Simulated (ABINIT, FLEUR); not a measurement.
A FLEUR input for a self-consistent single point of Tc (P-1, 2 atoms in the cell) (DFT, PBE, all-electron FLAPW (FLEUR), scalar-relativistic valence):

Input of the input generator:

```
scf Tc
&input film=f /
2.7365801158 -0.0000000269 0.0000000000
-1.3682900346 2.3699479132 0.0000000000
0.0000000000 0.0000000000 4.3949000000
1.8897261246
1.0 1.0 1.0

2
43 0.3316820000 0.6654890000 0.2524870000
43 0.6683180000 0.3345110000 0.7475130000

&comp jspins=1 /
&kpt div1=10 div2=10 div3=6 gamma=t /
&end /
```

```xml
<?xml version="1.0" encoding="UTF-8" standalone="no"?>
<fleurInput fleurInputVersion="0.39">
   <comment>
      scf Tc                                                                                              
   </comment>
   <calculationSetup>
      <cutoffs Kmax="4.2" Gmax="16.8" GmaxXC="16.8" numbands="0"/>
      <scfLoop itmax="100" minDistance="0.00001" maxIterBroyd="15" imix="Anderson" alpha="0.05" precondParam="0.0" spinf="2.0"/>
      <coreElectrons ctail="T" frcor="F" kcrel="0" coretail_lmax="0"/>
      <xcFunctional name="pbe" relativisticCorrections="F"/>
      <magnetism jspins="1"/>
      <soc l_soc="F" theta="0.0" phi="0.0" spav="F"/>
      <expertModes spex="0" secvar="F"/>
      <geometryOptimization l_f="T" forcealpha="1.0" forcemix="BFGS" epsdisp="0.00001" epsforce="0.00001"/>
      <ldaU l_linMix="F" mixParam="0.05" spinf="1.0"/>
   </calculationSetup>
   <cell>
      <bzIntegration valenceElectrons="30.0" mode="hist" fermiSmearingEnergy="0.00367493">
         <kPointListSelection listName="default-1"/>
         <!-- k-points included here -->
         <xi:include xmlns:xi="http://www.w3.org/2001/XInclude" href="kpts.xml"> </xi:include>
      </bzIntegration>
      <!-- symmetry operations included here -->
      <xi:include xmlns:xi="http://www.w3.org/2001/XInclude" href="sym.xml"> </xi:include>
      <bulkLattice scale="1.0">
         <bravaisMatrix>
            <row-1>    5.1713869368881529    -0.0000000508336328     0.0000000000000000</row-1>
            <row-2>   -2.5856934244134577     4.4785524855152925     0.0000000000000000</row-2>
            <row-3>    0.0000000000000000     0.0000000000000000     8.3051573450045399</row-3>
         </bravaisMatrix>
      </bulkLattice>
   </cell>
   <atomSpecies>
      <species name="Technetium (Tc)" element="Tc" atomicNumber="43">
         <mtSphere radius="2.37" gridPoints="817" logIncrement="0.016"/>
         <atomicCutoffs lmax="10" lnonsphr="8"/>
         <electronConfig flipSpins="F">
            <coreConfig>(1s1/2) (2s1/2) (2p1/2) (2p3/2) (3s1/2) (3p1/2) (3p3/2) (3d3/2) (3d5/2)</coreConfig>
            <valenceConfig>(4s1/2) (4p1/2) (4p3/2) (5s1/2) (4d3/2) (4d5/2)</valenceConfig>
            <stateOccupation state="(4d3/2)" spinUp="1.0" spinDown="1.0"/>
            <stateOccupation state="(4d5/2)" spinUp="1.5" spinDown="1.5"/>
         </electronConfig>
         <energyParameters s="5" p="5" d="4" f="4"/>
         <lo type="SCLO" l="0" n="4" eDeriv="0"/>
         <lo type="SCLO" l="1" n="4" eDeriv="0"/>
      </species>
   </atomSpecies>
   <atomGroups>
      <atomGroup species="Technetium (Tc)">
         <relPos label="                   1">.3316820000 -.3345110000 .2524870000</relPos>
         <relPos label="                   2">-.3316820000 .3345110000 -.2524870000</relPos>
         <force calculate="T" relaxXYZ="TTT"/>
      </atomGroup>
   </atomGroups>
   <output dos="F" band="F" slice="F">
      <checks vchk="F" cdinf="F"/>
      <bandDOS minEnergy="-.5*Htr" maxEnergy="0.5*Htr" sigma="0.015" storeEVData="T"/>
      <vacuumDOS vacdos="F" integ="F" star="F" nstars="0" locx1="0.0" locy1="0.0" locx2="0.0" locy2="0.0" nstm="0" tworkf="0.0"/>
      <unfoldingBand unfoldBand="F" supercellX="1" supercellY="1" supercellZ="1"/>
      <plotting iplot="0" polar="F">
         <plot TwoD="T" vec1="  1.0  0.0  0.0" vec2="  0.0  1.0  0.0" vec3="  0.0  0.0  1.0" zero="  0.0  0.0  0.0" file="plot"/>
      </plotting>
      <chargeDensitySlicing numkpt="0" minEigenval="0.0" maxEigenval="0.0" nnne="0" pallst="F"/>
      <specialOutput eonly="F"/>
      <magneticCircularDichroism mcd="F" energyLo="-10.0" energyUp="0.0"/>
   </output>
  <!-- We include the file relax.xml here to enable relaxations (see documentation) -->
  <xi:include xmlns:xi="http://www.w3.org/2001/XInclude" href="relax.xml"> <xi:fallback/> </xi:include>
</fleurInput>
```

### Question
Give the ABINIT input for the same structure, mesh, smearing and functional.

### Answer
One input that does it (others would too):

```
# Tc, PseudoDojo nc-sr-05 PBE standard
pp_dirpath "./"
pseudos "Tc.upf"
acell 2.7365800000 2.7365801736 4.3949000000 Angstrom
rprim
         1.0000000000   -0.0000000000    0.0000000000
        -0.4999999683    0.8660254221    0.0000000000
         0.0000000000    0.0000000000    1.0000000000
natom 2
ntypat 1
znucl 43
typat 1 1
xred
         0.3316820000    0.6654890000    0.2524870000
         0.6683180000    0.3345110000    0.7475130000
ecut 84 Ry
ixc 11
occopt 3
tsmear 0.1 eV
nband 21
kptopt 1
ngkpt 10 10 6
nshiftk 1
shiftk 0 0 0
nstep 100
tolvrs 1.0e-12
prtwf 0
prtden 0
```

Basis, cutoffs, solver keys and any potentials are the target program's own. This input uses DFT, PBE, plane waves, norm-conserving pseudopotentials (PseudoDojo nc-sr-05 PBE standard).

The starting cell comes from a database of computed structures (which also holds hypothetical and non-ambient phases and stackings), without a prior relaxation at this level. Its atoms were displaced at random from the sites of space group no. 194.
